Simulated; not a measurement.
Start of a relaxation of ZrO2-1T on ZrO2-1T:

```
CELL_PARAMETERS angstrom
      8.64092     0.00000     0.00000
     -4.32046     7.48326     0.00000
      0.00000     0.00000    26.10600
ATOMIC_POSITIONS crystal
  O  0.23810 0.04762 0.34475
  O  0.38095 0.47619 0.34475
  O  0.52381 0.90476 0.34475
  O  0.66667 0.33333 0.34475
  O  0.80952 0.76190 0.34475
  O  0.95238 0.19048 0.34475
  O  0.09524 0.61905 0.34475
  Zr 0.00000 0.00000 0.39125
  Zr 0.14286 0.42857 0.39125
  Zr 0.28571 0.85714 0.39125
  Zr 0.42857 0.28571 0.39125
  Zr 0.57143 0.71429 0.39125
  Zr 0.71429 0.14286 0.39125
  Zr 0.85714 0.57143 0.39125
  O  0.19048 0.23810 0.43775
  O  0.33333 0.66667 0.43775
  O  0.47619 0.09524 0.43775
  O  0.61905 0.52381 0.43775
  O  0.76190 0.95238 0.43775
  O  0.90476 0.38095 0.43775
  O  0.04762 0.80952 0.43775
  O  0.33333 0.66667 0.56224
  O  0.19048 0.95238 0.56224
  O  0.47619 0.38095 0.56224
  O  0.76190 0.80952 0.56224
  O  0.61905 0.09524 0.56224
  O  0.90476 0.52381 0.56224
  O  0.04762 0.23810 0.56224
  Zr 0.14286 0.71429 0.60874
  Zr 0.00000 0.00000 0.60874
  Zr 0.28571 0.42857 0.60874
  Zr 0.57143 0.85714 0.60874
  Zr 0.42857 0.14286 0.60874
  Zr 0.71429 0.57143 0.60874
  Zr 0.85714 0.28571 0.60874
  O  0.38095 0.90476 0.65524
  O  0.23810 0.19048 0.65524
  O  0.52381 0.61905 0.65524
  O  0.80952 0.04762 0.65524
  O  0.66667 0.33333 0.65524
  O  0.95238 0.76190 0.65524
  O  0.09524 0.47619 0.65524
```

The numbers are results of PBE+D3(BJ) (plane waves to 420 eV, PAW), not measurements. Scalar-relativistic, without spin–orbit coupling. Its k-point mesh 4×4×1, Fermi–Dirac width 0.01 eV. A dipole correction is on.

Held fixed: the whole cell; free forces relaxed under 0.02 eV/Å.

### Question
What does it relax into, and how much energy is released?

### Answer
The energy falls by 13.088 eV, and the end has space group P312, which the start had and the run cannot lower; the largest move of an atom within the cell is 0.762 Å (O40).

```
CELL_PARAMETERS angstrom
      8.64092     0.00000     0.00000
     -4.32046     7.48326     0.00000
      0.00000     0.00000    26.10600
ATOMIC_POSITIONS crystal
  O  0.23880 0.04879 0.37242
  O  0.38189 0.47498 0.37237
  O  0.52502 0.90691 0.37237
  O  0.66667 0.33333 0.37392
  O  0.80999 0.76120 0.37242
  O  0.95121 0.19001 0.37242
  O  0.09309 0.61811 0.37237
  Zr 0.00000 0.00000 0.40900
  Zr 0.14298 0.42818 0.40873
  Zr 0.28520 0.85702 0.40873
  Zr 0.42862 0.28584 0.41085
  Zr 0.57182 0.71480 0.40873
  Zr 0.71416 0.14278 0.41085
  Zr 0.85722 0.57138 0.41085
  O  0.18985 0.23799 0.44643
  O  0.33333 0.66667 0.44519
  O  0.47358 0.09359 0.44717
  O  0.62001 0.52642 0.44717
  O  0.76201 0.95185 0.44643
  O  0.90641 0.37999 0.44717
  O  0.04815 0.81015 0.44643
  O  0.33333 0.66667 0.55480
  O  0.18985 0.95185 0.55355
  O  0.47358 0.37999 0.55281
  O  0.76201 0.81015 0.55355
  O  0.62001 0.09359 0.55281
  O  0.90641 0.52642 0.55281
  O  0.04815 0.23799 0.55355
  Zr 0.14298 0.71480 0.59126
  Zr 0.00000 0.00000 0.59098
  Zr 0.28520 0.42818 0.59126
  Zr 0.57182 0.85702 0.59126
  Zr 0.42862 0.14278 0.58913
  Zr 0.71416 0.57138 0.58913
  Zr 0.85722 0.28584 0.58913
  O  0.38189 0.90691 0.62761
  O  0.23880 0.19001 0.62757
  O  0.52502 0.61811 0.62761
  O  0.80999 0.04879 0.62757
  O  0.66667 0.33333 0.62606
  O  0.95121 0.76120 0.62757
  O  0.09309 0.47498 0.62761
```
